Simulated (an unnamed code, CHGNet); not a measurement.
## WBr6 (R-3, No. 148; structure not from a measured cell): properties by level of theory

| level (code) | lattice constant a (Å) | lattice parameter c (Å) |
|---|---|---|
| CHGNet 0.3.0 (CHGNet) | [?] | [?] |
| CHGNet-r²SCAN (CHGNet) | 6.459 | 18.340 |
| LDA (unnamed code) | 6.186 | 16.807 |
| PBEsol (unnamed code) | [?] | [?] |
| r²SCAN+rVV10 (unnamed code) | 6.382 | [?] |

**Question.** Fill in the missing entries.

**Answer.** 
- CHGNet 0.3.0 (CHGNet), lattice constant a (Å): 7.171
- CHGNet 0.3.0 (CHGNet), lattice parameter c (Å): 20.170
- PBEsol (unnamed code), lattice constant a (Å): 6.412
- PBEsol (unnamed code), lattice parameter c (Å): 17.310
- r²SCAN+rVV10 (unnamed code), lattice parameter c (Å): 17.476

Caveats: the cell moved over 20 % in volume from its start (CHGNet 0.3.0); the relaxation could not lower the start's symmetry, so the cell can be a saddle point above a distorted one (CHGNet 0.3.0, CHGNet-r²SCAN, LDA, PBEsol, r²SCAN+rVV10). The unnamed code's density-functional and Hartree–Fock values are scalar-relativistic unless marked +SOC, with PAW data made under PBE.

Static lattice: no zero-point or thermal effects.
